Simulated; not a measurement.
Results of r²SCAN (plane waves, PAW) for CdSiAs₂ (I-42d, No. 122; start mp-3078).

Input file:

Input:
```yaml
crystal:
  lattice:
    - [-2.9378187362, 2.9378187362, 5.4350064637]
    - [2.9378187362, -2.9378187362, 5.4350064637]
    - [2.9378187362, 2.9378187362, -5.4350064637]
  atoms:
    - { symbol: Cd, position: [0.75, 0.25, 0.5] }
    - { symbol: Cd, position: [0.0, 0.0, 0.0] }
    - { symbol: Si, position: [0.25, 0.75, 0.5] }
    - { symbol: Si, position: [0.5, 0.5, 0.0] }
    - { symbol: As, position: [0.5845653591, 0.125, 0.9595653591] }
    - { symbol: As, position: [0.875, 0.8345653591, 0.4595653591] }
    - { symbol: As, position: [0.1654346409, 0.625, 0.0404346409] }
    - { symbol: As, position: [0.375, 0.4154346409, 0.5404346409] }
basis:
  ecutwfc: 560
  ecutrho_ratio: 4
  xc_grid: 3
kpoints:
  mp_grid: { grid: [8, 8, 8] }
hamiltonian:
  xc: r2scan
  dispersion: none
  pseudopotentials: { paw: { folder: ./paw }, kind: paw }
scf:
  occupations: { method: fermi_dirac, width: 0.01 }
output:
  forces: true
  stress: true
  eigenvalues: true
relax:
  f_tol: 0.004
  escape_saddle: false
  max_steps: 80
  cell: { stress_tol: 0.02, fix: [volume] }
```

Output (set-up and result lines):

```
Relaxation: its limit of steps is 80 (relax.max_steps)
Crystal: 8 atoms, lattice volume = 187.633 Å³
Basis set: ecut = 560 eV, 5633 PW (Γ), exchange–correlation on 162×162×162 points (27 copies of the dense FFT grid, shifted against one another)
Bands: 65, of which v1, the nominal top of the filled ones, is band 54 counted from 1 (53 counted from 0)
Symmetry: 8 space group operations
Space group: I-42d (ITA 122), of the structure as read, at distance tolerance 5.7e-5 Å
k-points: 59 of 512 (time reversal used)
Initial density: superposition of atomic densities (chi_scale 0.1, normalization cell, long waves kept (reshape's long-wave potential 0.02 eV rms))
Functional: x = r2scan, c = r2scan; τ floored in thin density (d = 2e-4 eV/Å³)
SCF iter   1: F=—  HF=-37274.615769 eV  |F-HF|=—  |Δ(HF+E_count)|=         —  Δρ=3.88e-2  dr2=2.33e0  dr2_τ=3.06e-2
SCF iter   2: F=—  HF=-37274.537032 eV  |F-HF|=—  |Δ(HF+E_count)|=   7.87e-2  Δρ=2.11e-2  dr2=6.48e-1  dr2_τ=1.54e-2
  ...
SCF 1 converged in 9 iterations: F = -37274.615313 eV  dr2 = 3.68e-9
Crystal: 8 atoms, lattice volume = 187.633 Å³
Initial density: handed on by an earlier stage of this run
SCF 2 converged in 5 iterations: F = -37274.615474 eV  dr2 = 1.30e-8
Crystal: 8 atoms, lattice volume = 187.633 Å³
SCF 3 converged in 4 iterations: F = -37274.615478 eV  dr2 = 4.15e-10
Crystal: 8 atoms, lattice volume = 187.633 Å³
SCF iter   3: F=—  HF=-37274.615480 eV  |F-HF|=—  |Δ(HF+E_count)|=   1.46e-9  Δρ=7.10e-7  dr2=1.18e-10  dr2_τ=7.31e-11
SCF iter   4: F=-37274.615480 eV  HF=-37274.615480 eV  |F-HF|=1.46e-11  |Δ(HF+E_count)|=  3.57e-10  Δρ=6.74e-8  dr2=8.17e-12  dr2_τ=8.31e-13
SCF 4 converged in 4 iterations: F = -37274.615480 eV  dr2 = 8.17e-12
SCF converged after 4 iterations
Free energy (F): -37274.615480 eV
Internal energy: -37274.615480 eV  (E = F + TS)
E sigma→0 (E₀):  -37274.615480 eV
Fermi energy:    8.852172 eV
--- Forces (eV/Å), atoms counted from 1 ---
  atom   1  Cd     0.00000000    -0.00000000     0.00000000
  atom   2  Cd     0.00000000     0.00000000     0.00000000
  atom   3  Si    -0.00000000     0.00000000    -0.00000000
  atom   4  Si     0.00000000    -0.00000000    -0.00000000
  atom   5  As     0.00000000    -0.00081733     0.00000000
  atom   6  As    -0.00081733     0.00000000    -0.00000000
  atom   7  As    -0.00000000     0.00081733    -0.00000000
  atom   8  As     0.00081733    -0.00000000    -0.00000000
--- Stress (GPa, compression-positive) ---
        1.445059      -0.000000       0.000000
       -0.000000       1.445059      -0.000000
       -0.000000      -0.000000       1.441436
  P = ⅓ Tr σ = 1.4439 GPa (14.439 kbar)
```

The cell is one volume of an energy–volume scan, off the minimum.

The PAW data were made under PBE.

Note: the relaxation could not lower the start's symmetry, so the cell can be a saddle point above a distorted one.

A start named mp-… is a Materials Project structure, which can be a computed phase never made.
